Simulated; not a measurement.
A user runs the program on the (100) slab of ZrO2 (cut from a parent of space group no. 225; 12 atoms in the cell) and asks whether the run is sound. The aim is a self-consistent single point with DFT, PBEsol, plane waves, PAW files made with PBE.

Cell that was meant: a = 3.5115 Å, b = 4.9660 Å, c = 18.9077 Å, α = 90.00°, β = 90.00°, γ = 135.00°.

Part of the input:

Input:
```yaml
  pseudopotentials:
    paw: { folder: ./paw }
    kind: paw
efield:
  axis: 1
  dipole_correction: true
scf:
  occupations:
    method: fermi_dirac
[...]
output:
  forces: true
  eigenvalues: true
```

Output (repeated stretches shortened):

```
WARN basis.ecutwfc = 420 eV, the default
WARN dft: RAYON_NUM_THREADS=1 ignored (pool sized by the plan → 1); use --threads N
   [... lines left out ...]
PAW frozen core: Zr, regenerated for the run's functional, and the local potential with it
Initial density: superposition of atomic densities (neutral atoms: chi_scale 0, normalization atom)
Initial wavefunctions: pseudopotential atomic-orbital guess
Eigensolver: davidson
Functional: x = pbesol(κ = 0.804, μ = 0.12345679012345678), c = pbesol(β = 0.046)
SCF iter   1: F=—  HF=-20998.017494 eV  |F-HF|=—  |Δ(HF+E_count)|=         —  Δρ=6.91e-2  dr2=8.22e1  ethr=3.10e-3  p=-7.201 e·Å  D=-5.59e0 V/Å  ΔV_dip=13.88 eV  dr2_dipole=5.39e-1  V_vac-E_F(+/−)=0.60/-5.20 eV  ⟨swp⟩=8.8  Hψ=7211  notcnv=0
all-band conjugate gradients solve this SCF's bands
efield: sawtooth ramp at fractional position 0.7000 (placed from the atoms, in the widest stretch of the axis that holds none …
   [... lines left out ...]
WARN: efield: at this solve's end the planar-averaged density reaches 6.06e-1 e/Å³ inside the ramp window [0.2973, 0.2027] (bound 1e-5 e/Å³) …
SCF 1 converged in 14 iterations: F = -20991.441898 eV  dr2 = 3.56e-8
the forces of this run sum to 2.449e2 eV/Å along one axis, over √12 times 1.000e-2 eV/Å (the walk's relax.f_tol, or that key's default on a run that moves no …
Free energy (F): -20991.441898 eV
Internal energy: -20991.247587 eV  (E = F + TS)
E sigma→0 (E₀):  -20991.344743 eV
Entropy (-TS):   -0.194310 eV (-16.193 meV/atom)
Fermi energy:    4.827553 eV
Dipole field:    D = -4.528847 V/Å  (p = -5.834984 e·Å, saw-weighted, corrected)
Work function:   Φ+ = withheld (plateau slope 8.1e0 eV/Å)   Φ− = withheld (plateau slope 8.6e0 eV/Å)
   [... lines left out ...]
Levels:          The Fermi level and band energies are counted from a zero that moves with the ramp; work functions are not
   [... lines left out ...]
  atom   7  O     13.05806866    13.02943791     1.64462013
  atom   8  O     13.02943791    13.05806866     1.64462013
  atom   9  Zr    35.23266290    35.23266290    -1.79334229
  atom  10  Zr    35.25839363    35.25839363    -2.27676039
  atom  11  Zr    34.85508916    34.85508916    -1.83243744
  atom  12  Zr    35.23341549    35.23341549    -1.64193075
```

Task: Is anything amiss in this input, and did it matter?

Result: The run is not sound. The fault is a dipole correction along a periodic direction. The correction puts a jump of the potential into the vacuum, so its axis must be the surface normal. To fix it, set the axis across the vacuum. The run converged in 14 iterations without an error; against the sound input the free energy rises by 1.76 eV/atom and the largest force goes from 2.497 to 49.91 eV/Å.

The sound input it was made from differs as follows (other fixes are possible):
```diff
-efield:
-  axis: 1
-  dipole_correction: true
+  stress: true
```

With that input, the run converged in 18 iterations: free energy E − TS (on the zero of these files) -21012.5871 eV; Fermi level (on the code's own zero) 4.55 eV; pressure averaged over the cell with its vacuum 0.74 GPa; largest force (vector length) 2.497 eV/Å (DFT, PBEsol, plane waves, PAW files made with PBE).

On the sound input: the starting cell comes from a database of computed structures (which also holds hypothetical and non-ambient phases and stackings), without a prior relaxation at this level. The slab is cut from that crystal, and its faces are unrelaxed. One face ends in O and the other in Zr, so the slab is polar. This input has no dipole correction at all, so a spurious field between periodic images remains in its energy, levels and forces; a correction along the surface normal would remove it. Its lattice was rescaled in the plane by a random factor within 2.5 % of one. Spin polarisation is off, though cut faces can carry moments; the slab shows no gap. Forces in this geometry exceed 1 eV/Å.
